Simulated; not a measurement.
Structures of equal composition on the (100) surface of rock-salt TiN: Mo on all Ti sites of the second plane; Mo on all Ti sites of the top plane. The slabs share one bottom face, and each structure is named by its start. These are constructed structures in small cells; real faces may alloy, dewet or reconstruct in larger ones, and not all known structures of the face are among them. Slabs of about 13 Å with all that they carry, Fermi-Dirac smearing of 0.1 eV. Bottom of the slabs: a bare face, its two planes held. Relaxed from the named starts with such symmetry as they have, on meshes of like density; energies extrapolated to zero smearing; no spin-orbit coupling, no U. Spin-polarised runs, if any, are marked in brackets, and their order is one that fits the cell; the others ran without spin.

Host crystal: rock-salt TiN, a metal or without a clear band gap (PBE).

Level of theory: PBE (plane waves to 420 eV, PAW).

Task: Rank these by energy per 1x1 cell (lowest first), as PBE gives it.

Result: Mo on all Ti sites of the top plane (0.000 eV), Mo on all Ti sites of the second plane (0.104 eV)
